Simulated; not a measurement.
ZnO in the wurtzite type, held in plane at the (0001) lattices named and relaxed along the normal. Left out are strains over 5 % and unequal in-plane strains.

Methods: PBE (plane waves to 420 eV, PAW); r2SCAN (plane waves to 500 eV, PAW); PBE with spin-orbit coupling (plane waves to 420 eV, PAW); HSE06 (plane waves to 420 eV, PAW); HSE06 with spin-orbit coupling (plane waves to 420 eV, PAW). Geometries and values that name no level are of the first. Values not marked SOC have no spin–orbit coupling; PBE gaps are too small against experiment. HSE06 ran on meshes of its own (9×9×4, 6×6×3); its edges and gaps are taken over the mesh and over extra points off it, mostly where PBE has its edges.

```json
[
 {"in-plane lattice of": "GaN -3 %", "in-plane strain (%)": "-4.810", "strain along the normal (%)": "4.27"},
 {"in-plane lattice of": "GaN -2 %", "in-plane strain (%)": "-3.830", "strain along the normal (%)": "3.42"},
 {"in-plane lattice of": "ZnO -3 %", "in-plane strain (%)": "-3.000", "strain along the normal (%)": "2.69"},
 {"in-plane lattice of": "GaN -1 %", "in-plane strain (%)": "-2.850", "strain along the normal (%)": "2.56"},
 {"in-plane lattice of": "ZnO -2 %", "in-plane strain (%)": "-2.000", "strain along the normal (%)": "1.81"},
 {"in-plane lattice of": "GaN", "in-plane strain (%)": "-1.870", "strain along the normal (%)": "1.69"},
 {"in-plane lattice of": "GaN +1 %", "in-plane strain (%)": "-0.8900", "strain along the normal (%)": "0.81"},
 {"in-plane lattice of": "GaN +2 %", "in-plane strain (%)": "0.09000", "strain along the normal (%)": "-0.09"},
 {"in-plane lattice of": "ZnO +1 %", "in-plane strain (%)": "1.000", "strain along the normal (%)": "withheld"},
 {"in-plane lattice of": "GaN +3 %", "in-plane strain (%)": "1.070", "strain along the normal (%)": "-1.00"},
 {"in-plane lattice of": "ZnO +2 %", "in-plane strain (%)": "2.000", "strain along the normal (%)": "-1.89"}
]
```

Q: Fit y = a + b x to the rows shown by least squares, with x the second column and y the third, and predict the withheld row.

A: The fit gives a = -0.028 and b = -0.904, with a root-mean-square miss of 0.030 on the rows shown. At x = 1.000 it predicts -0.93; the run gives -0.94, a miss of +0.01.
